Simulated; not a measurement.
For zinc-blende NaH (model structure), PBE (PAW) gives:

| Item | Value |
|---|---|
| lattice parameter a | 5.218 Å |
| enthalpy of formation | -0.147 eV/atom |

### Question
What does HSE06 (plane waves, PAW) give for the same quantities?

### Answer

- lattice constant a: 5.197 Å (decreases by 0.4 %)
- formation enthalpy: -0.173 eV/atom (moves by -0.026 eV/atom)

Changes are worked out from the printed values.

Unless a cell is named, each level is at its own relaxed cell (PBE 17.76, HSE06 17.55 Å³/atom).

Caveats: exact exchange on metals is sensitive to the k mesh and can open a false gap (HSE06). The program's density-functional and Hartree–Fock values are scalar-relativistic unless marked +SOC, with PAW data made under PBE.

A model structure was made by putting elements into a prototype or built by hand; it is no filed structure, need not be a known phase, and can be a saddle point held by its symmetry.
